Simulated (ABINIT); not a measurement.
Band structure of P (P1, 4 atoms in the cell).

```
CELL_PARAMETERS angstrom
      1.65500    -5.24000     0.00000
      1.65500     5.24000     0.00000
      0.00000     0.00000     4.38000
ATOMIC_POSITIONS crystal
  P  0.09899 0.89867 0.91784
  P  0.39616 0.60133 0.41118
  P  0.59473 0.38986 0.58512
  P  0.91013 0.11014 0.08587
```

Level of theory: PBE, PAW (JTH v2.0 PBE PAW) (plane waves; ABINIT).

Settings: pseudos = [P.GGA_PBE-JTH.xml]; ecut = 571 eV; pawecutdg = 1143 eV; pawxcdev = 0; ixc = 11; occopt = 3; tsmear = 0.02 eV; ngkpt = 5 5 4; nshiftk = 1; shiftk = 0 0 0; potentials = JTH v2.0 PBE PAW; kptopt = 1; nstep = 50.

The starting cell has typed, rounded lattice constants, without a prior relaxation at this level. Its atoms were displaced at random from the sites of space group no. 64.

Problem. Predict the gap along the standard path and the places of the band edges.

Solution. The gap along the path is 0.01 eV, from a point between Γ and Y to a point between Y and X1; the smallest direct gap on it is 0.11 eV.

Levels in eV from the top of the valence band on the SCF mesh, bands 7 to 14:
```tsv
point	7	8	9	10	11	12	13	14
Γ	-4.39	-3.00	-2.93	-1.45	0.42	0.78	1.58	2.96
X	-3.85	-3.50	-2.95	-2.46	0.70	0.73	1.03	1.89
S	-3.56	-3.43	-2.91	-2.73	0.67	0.70	1.13	1.24
R	-5.65	-5.59	-2.10	-2.01	1.35	1.43	3.84	3.89
A	-4.92	-4.82	-2.03	-1.98	1.57	1.71	3.49	3.70
Z	-3.66	-3.45	-1.49	-1.44	1.11	1.22	2.44	2.65
Y	-4.55	-2.67	-1.66	-0.16	0.16	0.38	1.94	2.76
X1	-3.85	-3.50	-2.95	-2.46	0.70	0.73	1.03	1.89
A1	-4.92	-4.82	-2.03	-1.98	1.57	1.71	3.49	3.70
T	-2.82	-2.62	-1.89	-1.82	1.09	1.19	2.44	2.49
```
